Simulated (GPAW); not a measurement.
## A short convergence ladder for Hf (P6_3/mmc, 2 atoms in the cell)

```
CELL_PARAMETERS angstrom
      1.60298    -2.77643     0.00000
      1.60298     2.77643     0.00000
      0.00000     0.00000     5.07525
ATOMIC_POSITIONS crystal
  Hf 0.33333 0.66667 0.25000
  Hf 0.66667 0.33333 0.75000
```

Base method: PBE, GPAW PAW datasets PBE (gpaw-data 1.0.1) (plane waves; GPAW).

Base settings: mode = pw; ecut = 600 eV; xc = PBE; kpts = 6 6 3; mesh shift (steps) = 0 0 0; occupations.name = fermi-dirac; occupations.width = 0.1 eV; nbands = -10; convergence.forces = 0.001 eV/Å; symmetry.symmorphic = false.

**The force threshold of a relaxation**

On Hf (P-3m1, 2 atoms in the cell): one atom moved by 0.15 angstrom.

In this ladder: convergence.density = 1e-05 e/electron; optimizer = LBFGS.

The mesh stays at the base's, so the ladder's end is converged at best in this setting alone.

Only quantities that move along the ladder and can be compared are tabulated.

```csv
fmax,free energy less the last step's (meV/atom),largest force left (eV/Å),relaxation steps
0.2 eV/Å,1.20,0.1275,2
0.05 eV/Å,0.07,0.0296,3
0.02 eV/Å,0.00,0.0003,4
0.005 eV/Å,0.00,0.0003,4
0.001 eV/Å,0.00,0.0003,4
```

Coarsest fmax that holds the free energy within 1 meV/atom of the last step, with all finer ones: 0.05 eV/Å; the step before is off by 1.2 meV/atom.

Coarsest fmax that holds the largest force left within 0.005 eV/Å of the last step, with all finer ones: 0.02 eV/Å; the step before is off by 0.029 eV/Å.

On the base run: the starting cell has typed, rounded lattice constants, without a prior relaxation at this level. Its lattice was rescaled by up to half a per cent. Without a gap this mesh is coarse (it stands for a supercell whose shortest vector is 15 Å).
